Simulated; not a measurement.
**SrTiO3: response to strain**

The parent structure is SrTiO3 in the cubic perovskite structure (space group Pm-3m, No. 221).

```
CELL_PARAMETERS angstrom
      3.93647     0.00000     0.00000
      0.00000     3.93647     0.00000
      0.00000     0.00000     3.93647
ATOMIC_POSITIONS crystal
  Sr 0.00000 0.00000 0.00000
  Ti 0.50000 0.50000 0.50000
  O  0.00000 0.50000 0.50000
  O  0.50000 0.50000 0.00000
  O  0.50000 0.00000 0.50000
```

Cartesian axes are those of the cell as printed.

Strains are applied to the cell and any free atomic positions relax; under biaxial strain the out-of-plane vector relaxes too; under stress the whole cell relaxes.

Levels (PAW): PBE (420 eV, no spin-orbit coupling); r2SCAN (500 eV, no spin-orbit coupling).

The base cell above is that of PBE; each level relaxes its own structures.

```csv
case,"smallest direct gap, PBE","smallest direct gap, r2SCAN"
"biaxial strain +0.75 %, plane normal [001], relaxed out of plane",2.17 eV,2.59 eV
"biaxial strain +2.56 %, plane normal [001], relaxed out of plane",2.09 eV,2.51 eV
isotropic strain −5.78 %,2.36 eV,2.82 eV
uniaxial strain ε_yy = +3.01 %,2.14 eV,2.56 eV
uniaxial strain ε_zz = +1.08 %,2.18 eV,2.60 eV
"strain tensor (xx, yy, zz, yz, xz, xy) = (+1.34, −1.70, +0.83, +0.64, −0.08, −0.89) %",2.08 eV,2.51 eV
"uniaxial stress, 8 GPa compression along x",2.16 eV,2.60 eV
"strain tensor (xx, yy, zz, yz, xz, xy) = (+0.36, +0.71, +0.48, +0.11, −0.01, +1.24) %",2.07 eV,2.49 eV
```

PBE lies below r2SCAN in every row, by 0.42 eV to 0.46 eV. Near ties aside, they put the cases in the same order.

Beyond what the load breaks, stability against distortions was not tested. The final runs are not spin-polarised. Many cubic perovskites are stable only at high temperature; tilts and polar distortions were not tested.
